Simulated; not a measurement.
The parent structure is NaI in the rock salt structure (space group Fm-3m, No. 225; a = 6.528 Å). Axes: x, y, z lie along the cube axes.

Computed with PBE, no spin-orbit coupling.

Before the change:

| Quantity | Result |
|---|---|
| Valley order | Γ 3.58 eV; X along ⟨100⟩ 4.48 eV |
| Valence-band top at Γ | 0.00, 0.00, 0.00 eV |

Now apply this change: uniaxial strain ε_zz = −0.50 %, all other strain components held at zero, atoms relaxed at fixed cell.

Task: What does the calculation give for the valley order, valence-band top at Γ and stress after the change?

Result: The valley order (the lowest conduction-band minima on the path, energy above the VBM, named in the base's zone) goes from Γ 3.58 eV; X along ⟨100⟩ 4.48 eV to Γ 3.59 eV; X along [001] 4.48 eV; X along [100] 4.48 eV; the valence-band top at Γ (three highest levels, from the VBM) becomes 0.00, 0.00, -0.01 eV (base: 0.00, 0.00, 0.00 eV); the stress (xx, yy, zz, yz, xz, xy; compression positive) amounts to (0.05, 0.05, 0.16, 0.00, 0.00, 0.00) GPa.

Spin-orbit coupling, missing from the scalar runs, can matter with I. The levels and masses belong to the bands next to the band gap. Stability against distortions was not tested.
